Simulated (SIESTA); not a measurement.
How far to go with the k-point mesh: cubic perovskite PbTiO3 with Ti moved off centre (5 atoms in the cell)

```xyz
5
Lattice="3.9899 0.0000 0.0000 0.0000 3.9899 0.0000 0.0000 0.0000 3.9899" Properties=species:S:1:pos:R:3 pbc="T T T"
Ti     1.9949     1.9949     2.0449
Pb     0.0000     0.0000     0.0000
O      1.9949     0.0000     1.9949
O      0.0000     1.9949     1.9949
O      1.9949     1.9949     0.0000
```

Method: SIESTA with GGA PBE, numerical atomic orbitals DZP, PseudoDojo PBE standard norm-conserving potentials (rewritten from UPF to PSML).

Base settings: XC.functional = GGA; XC.authors = PBE; potentials = PseudoDojo PBE standard; PAO.BasisSize = DZP; PAO.EnergyShift = 0.01 Ry; MeshCutoff = 350 Ry; kgrid.MonkhorstPack = 3 3 3; OccupationFunction = FD; ElectronicTemperature = 20 meV; MaxSCFIterations = 150.

Only quantities that move along the ladder and can be compared are tabulated.

Core times come from one kind of shared machine, to one figure; runs under 30 s give none.

The starting cell has typed, rounded lattice constants, without a prior relaxation at this level. Its lattice was rescaled by up to half a per cent. The Ti atom was moved a little off its site on purpose, which lowers the symmetry to P4mm; the cell stays cubic and is not the relaxed tetragonal ferroelectric phase. Spin-orbit coupling is off. Values carry the incompleteness of an atom-centred basis. In the base run, with a pressure of about -4 GPa the cell is away from its equilibrium volume at this level.

Steps (kgrid.MonkhorstPack): 2 2 2; 3 3 3; 4 4 4; 5 5 5; 7 7 7; 9 9 9; 11 11 11; 12 12 12; 15 15 15; 18 18 18.

Problem. What is the coarsest kgrid.MonkhorstPack that holds the forces within 0.005 eV/Å of the last step, with all finer ones?

Solution. 7 7 7, at about 0.1 of the last step's time; the step before is off by 0.021 eV/Å.

Problem. What is the coarsest kgrid.MonkhorstPack that holds the pressure within 0.2 GPa of the last step, with all finer ones?

Solution. 3 3 3, at about 0.1 of the last step's time; the step before is off by 2.9 GPa.

Problem. What is the coarsest kgrid.MonkhorstPack that holds the free energy within 2 meV/atom of the last step, with all finer ones?

Solution. 5 5 5, at about 0.1 of the last step's time; the step before is off by 4.3 meV/atom.

| kgrid.MonkhorstPack | free energy less the last step's (meV/atom) | pressure (GPa) | largest difference of a force vector from the last step's (eV/Å) | gap on the mesh (eV) | core time / last (rough) |
|---|---|---|---|---|---|
| 2 2 2 | 172.85 | -1.40 | 1.338 | 1.154 | 0.08 |
| 3 3 3 | 16.72 | -4.28 | 0.275 | 1.943 | 0.1 |
| 4 4 4 | 4.25 | -4.18 | 0.071 | 1.498 | 0.1 |
| 5 5 5 | 0.81 | -4.29 | 0.021 | 1.844 | 0.1 |
| 7 7 7 | 0.01 | -4.28 | 0.002 | 1.699 | 0.1 |
| 9 9 9 | 0.00 | -4.29 | 0.000 | 1.631 | 0.2 |
| 11 11 11 | 0.00 | -4.29 | 0.000 | 1.594 | 0.2 |
| 12 12 12 | 0.00 | -4.29 | 0.000 | 1.516 | 0.5 |
| 15 15 15 | 0.00 | -4.29 | 0.000 | 1.559 | 0.7 |
| 18 18 18 | 0.00 | -4.29 | 0.000 | 1.516 | 1 |

The gap on the mesh jumps up and down from mesh to mesh; it is no smooth measure of convergence.
